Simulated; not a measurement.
**Surface energy of the AlRu(100) slab, the mean of its two faces: levels of theory**

Subject: the surface energy of the AlRu(100) slab, the mean of its two faces. Reaction: 10 AlRu (CsCl type) → cell A.

A: a slab of AlRu (CsCl type, Pm-3m) cut along (100), 20 atoms, square cell of 3.00 Å (9.0 Å²), symmetry P4mm within 0.02 Å, 28.2 Å thick under 16 Å of vacuum, in-plane vectors held at the crystal's; planes from bottom to top: (Ru | Al) × 10, its two faces unlike (dipole correction applied); all atoms within 0.5 Å of the crystal's sites, in a cell too small to show a reconstruction; spin state with PBE: run without spin.

Setting: static, neutral cells (PAW) whose structures rest at the PBE level. The program runs with its default PAW set. Other levels take these structures. The lattices are those relaxed with PBE, so at other levels the solids can be strained, which adds to the spread. Larger cells are relaxed from a start prepared with the learned potential CHGNet till forces fall under 0.03 eV/Å, which some starts already meet. A dispersion term (D3(BJ), or D4 for r2SCAN) was computed beside these levels and is taken off wherever the name lacks it.

```json
[
 {"Functional": "PBE", "value (J/m²)": "2.65"},
 {"Functional": "PBE+D3(BJ)", "value (J/m²)": "3.33"},
 {"Functional": "LDA", "value (J/m²)": "3.01"},
 {"Functional": "PBEsol", "value (J/m²)": "2.92"},
 {"Functional": "RPBE", "value (J/m²)": "?"},
 {"Functional": "r2SCAN+D4", "value (J/m²)": "?"}
]
```

Some entries are withheld; supply them.


- RPBE, value (J/m²): 2.48
- r2SCAN+D4, value (J/m²): 3.04

The levels shown span 0.85 J/m², from RPBE (2.48) to PBE+D3(BJ) (3.33).

Rough cost of one single point on cell A, against PBEsol's on the same shared machine and with each level's own mesh and cutoff: r2SCAN within a factor of 2.
